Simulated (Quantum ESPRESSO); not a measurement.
# Worked example: self-consistent single point of Co (P6_3/mmc, 2 atoms in the cell) in Quantum ESPRESSO

Method of the run: PBE, SSSP 1.1.2 efficiency (PBE) pseudopotentials (plane waves; Quantum ESPRESSO).

This input was run:

```fortran
&CONTROL
 calculation = 'scf'
 prefix = 'pwscf'
 outdir = './tmp'
 pseudo_dir = './'
 tprnfor = .true.
 tstress = .true.
/
&SYSTEM
 ibrav = 4
 celldm(1) = 4.6714032003
 celldm(3) = 1.626674680597
 nat = 2
 ntyp = 1
 ecutwfc = 50
 ecutrho = 400
 occupations = 'smearing'
 smearing = 'cold'
 degauss = 0.019992
 nspin = 2
 starting_magnetization(1) = 0.176
/
&ELECTRONS
 conv_thr = 1.0d-10
 mixing_beta = 0.3
/
ATOMIC_SPECIES
Co    58.9332  Co_pbe_v1.2.uspp.F.UPF
ATOMIC_POSITIONS {crystal}
Co    0.3333333333    0.6666666667    0.2500000000
Co    0.6666666667    0.3333333333    0.7500000000
K_POINTS {automatic}
10 10 6  0 0 0
```

Output (repeated stretches shortened):

```
     G-vector sticks info
     --------------------
     sticks:   dense  smooth     PW     G-vecs:    dense   smooth      PW
     Sum         595     301     91                19411     6815    1237

     bravais-lattice index     =            4
     lattice parameter (alat)  =       4.6714  a.u.
     unit-cell volume          =     143.6063 (a.u.)^3
     number of atoms/cell      =            2
     number of atomic types    =            1
     number of electrons       =        34.00
     number of Kohn-Sham states=           21
     kinetic-energy cutoff     =      50.0000  Ry
     charge density cutoff     =     400.0000  Ry
     scf convergence threshold =      1.0E-10
     mixing beta               =       0.3000
     number of iterations used =            8  plain     mixing
     Exchange-correlation= SLA  PW   PBE  PBE
                           (   1   4   3   4   0   0   0)

     crystal axes: (cart. coord. in units of alat)
               a(1) = (   1.000000   0.000000   0.000000 )
               a(2) = (  -0.500000   0.866025   0.000000 )
               a(3) = (   0.000000   0.000000   1.626675 )

     reciprocal axes: (cart. coord. in units 2 pi/alat)
               b(1) = (  1.000000  0.577350 -0.000000 )
               b(2) = (  0.000000  1.154701  0.000000 )
               b(3) = (  0.000000 -0.000000  0.614751 )

     ./Co_pbe_v1.2.uspp.F.UPF
     Pseudo is Ultrasoft + core correction, Zval = 17.0
     Using radial grid of  863 points,  6 beta functions with:
     Q(r) pseudized with  8 coefficients,  rinner =    1.200   1.200   1.200
                                                       1.200   1.200

     atomic species   valence    mass     pseudopotential
     Co               17.00    58.93320     Co( 1.00)

     Starting magnetic structure
     atomic species   magnetization
     Co              0.176

     24 Sym. Ops., with inversion, found (12 have fractional translation)

   Cartesian axes

     site n.     atom                  positions (alat units)
         1        Co     tau(   1) = (  -0.0000000   0.5773503   0.4066687  )
         2        Co     tau(   2) = (   0.5000000   0.2886751   1.2200060  )

     number of k points=    56  Marzari-Vanderbilt smearing, width (Ry)=  0.0200
                       cart. coord. in units 2pi/alat
        k(    1) = (   0.0000000   0.0000000   0.0000000), wk =   0.0016667
        k(    2) = (   0.0000000   0.0000000   0.1024585), wk =   0.0033333
        k(    3) = (   0.0000000   0.0000000   0.2049170), wk =   0.0033333
   [... 53 lines left out ...]

     Dense  grid:    19411 G-vectors     FFT dimensions: (  30,  30,  50)

     Smooth grid:     6815 G-vectors     FFT dimensions: (  24,  24,  36)

     Initial potential from superposition of free atoms

     starting charge      32.0000, renormalised to      34.0000

     Self-consistent Calculation

     iteration #  1     ecut=    50.00 Ry     beta= 0.30
     Davidson diagonalization with overlap
     ethr =  1.00E-02,  avg # of iterations =  2.4

     total energy              =    -594.27192151 Ry
     estimated scf accuracy    <      13.42282172 Ry

     total magnetization       =     2.97 Bohr mag/cell
     absolute magnetization    =     3.07 Bohr mag/cell

     iteration #  2     ecut=    50.00 Ry     beta= 0.30
     Davidson diagonalization with overlap
     ethr =  1.00E-02,  avg # of iterations =  3.0

     total energy              =    -596.91592785 Ry
     estimated scf accuracy    <       0.30904849 Ry

     total magnetization       =     3.41 Bohr mag/cell
     absolute magnetization    =     3.70 Bohr mag/cell

     iteration #  3     ecut=    50.00 Ry     beta= 0.30
     Davidson diagonalization with overlap
     ethr =  9.09E-04,  avg # of iterations =  2.1

     total energy              =    -596.97633138 Ry
     estimated scf accuracy    <       0.01814341 Ry

     total magnetization       =     3.49 Bohr mag/cell
     absolute magnetization    =     3.80 Bohr mag/cell

   [... 9 blocks of this kind left out ...]

     iteration # 13     ecut=    50.00 Ry     beta= 0.30
     Davidson diagonalization with overlap
     ethr =  3.46E-13,  avg # of iterations =  2.0

     total energy              =    -596.97941017 Ry
     estimated scf accuracy    <          1.4E-10 Ry

     total magnetization       =     3.36 Bohr mag/cell
     absolute magnetization    =     3.71 Bohr mag/cell

     iteration # 14     ecut=    50.00 Ry     beta= 0.30
     Davidson diagonalization with overlap
     ethr =  3.46E-13,  avg # of iterations =  2.1

     Magnetic moment per site  (integrated on atomic sphere of radius R)
     atom   1 (R=0.411)  charge= 15.5835  magn=  1.7616
     atom   2 (R=0.411)  charge= 15.5835  magn=  1.7616

     End of self-consistent calculation

     Number of k-points >= 100: set verbosity='high' to print the bands.

     the Fermi energy is    18.9004 ev

!    total energy              =    -596.97941018 Ry
     estimated scf accuracy    <          8.8E-12 Ry
     smearing contrib. (-TS)   =       0.00160086 Ry
     internal energy E=F+TS    =    -596.98101104 Ry

     The total energy is F=E-TS. E is the sum of the following terms:
     one-electron contribution =    -304.91919301 Ry
     hartree contribution      =     174.97482736 Ry
     xc contribution           =     -65.39929246 Ry
     ewald contribution        =    -401.63735293 Ry

     total magnetization       =     3.36 Bohr mag/cell
     absolute magnetization    =     3.71 Bohr mag/cell

     convergence has been achieved in  14 iterations

     Forces acting on atoms (cartesian axes, Ry/au):

     atom    1 type  1   force =    -0.00000000    0.00000000    0.00000000
     atom    2 type  1   force =     0.00000000    0.00000000    0.00000000

     Total force =     0.000000     Total SCF correction =     0.000000

          total   stress  (Ry/bohr**3)                   (kbar)     P=       47.84
   0.00036808   0.00000000   0.00000000           54.15        0.00        0.00
   0.00000000   0.00036808   0.00000000            0.00       54.15        0.00
   0.00000000   0.00000000   0.00023942            0.00        0.00       35.22

   JOB DONE.
```

The run converged in 14 iterations.

The starting cell comes from a database of computed structures (which also holds hypothetical and non-ambient phases and stackings), without a prior relaxation at this level. The magnetic order is the one reached from the typed start; others were not searched systematically. With a pressure of about 5 GPa the cell is away from its equilibrium volume at this level.

Cost on one core of a shared machine: roughly 50 s.
